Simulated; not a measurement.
Band offsets of InAs less GaAs at a (001) junction, both in the zinc blende type on the lattice of InP, plain interfaces, from a 6/6 superlattice relaxed at PBE. Every level ran on that geometry; hybrids on coarser meshes.

Levels used, each named beside its values: PBE (plane waves to 420 eV, PAW); HSE06 (plane waves to 420 eV, PAW); HSE06 with spin-orbit coupling (plane waves to 420 eV, PAW). Geometries and values that name no level are of the first. Values not marked SOC have no spin–orbit coupling; PBE gaps are too small against experiment. Its k-point mesh 7×7×1, Fermi–Dirac width 0.01 eV. HSE06 ran on meshes of its own (5×5×4, 5×5×3, 4×4×1, 4×4×3); its edges and gaps are taken over the mesh and over extra points off it, mostly where PBE has its edges.

| level | valence offset (eV) | conduction offset (eV) | alignment |
|---|---|---|---|
| HSE06 | +0.02 | -0.19 | – |
| HSE06+SOC | +0.09 | -0.18 | type I |

Q: Why is there no PBE row?

A: PBE closes the gap, or all but closes it, in a layer or in the superlattice, so band counts don't tell its edges and its line-up can't be trusted.
